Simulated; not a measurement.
This concerns the surface energy of the Mg(0001) slab, the mean of its two faces. Reaction: 7 Mg (hcp) → cell A.

Cell A: a slab of Mg (hcp, P6₃/mmc) cut along (0001), 7 atoms, hexagonal cell of 3.20 Å (8.8 Å²), symmetry P-6m2, 15.6 Å thick under 16 Å of vacuum, in-plane vectors held at the crystal's; planes from bottom to top: Mg × 7; all atoms within 0.5 Å of the crystal's sites, so no reconstruction; spin state with PBE: run without spin, k-point mesh 17×17×1.
```
CELL_PARAMETERS angstrom
      3.19519     0.00000     0.00000
      1.59760     2.76712     0.00000
      0.00000     0.00000    31.58993
ATOMIC_POSITIONS crystal
  Mg 0.00000 0.00000 0.25279
  Mg 0.66667 0.66667 0.33562
  Mg 0.00000 0.00000 0.41794
  Mg 0.66667 0.66667 0.50000
  Mg 0.00000 0.00000 0.58206
  Mg 0.66667 0.66667 0.66438
  Mg 0.00000 0.00000 0.74721
```

Reference: Mg (hcp, P6₃/mmc), 2 atoms in the cell, a perfect crystal on lattice vectors that match the other cells', k-point mesh 17×17×9 on the run's own vectors.

All numbers come from an electronic-structure code, plane waves with PAW, the program's default PAW set, cutoff 420 eV. The structures are at rest with PBE, within the held lattices; other levels are single points on them. Neutral cells; Fermi-Dirac smearing of at most 0.10 eV in the solids, energies taken to zero width. The lattices are those relaxed with PBE, so at other levels the solids can be strained, which adds to the spread. A dispersion term (D3(BJ), or D4 for r2SCAN) was computed beside these levels and is taken off wherever the name lacks it. No zero-point or thermal terms. No structure search was made; lower ones may exist. No correction for cell size.

Problem. What value does PBE give?

Solution. 0.54 J/m², for 7 Mg (hcp) → cell A.

Problem. List the value at the remaining levels and say how far they part.

Solution. 
```json
[
 {"Method": "PBE+D3(BJ)", "value (J/m²)": "0.76", "less PBE": "0.22"}
]
```

The levels span 0.22 J/m², from PBE (0.54) to PBE+D3(BJ) (0.76).
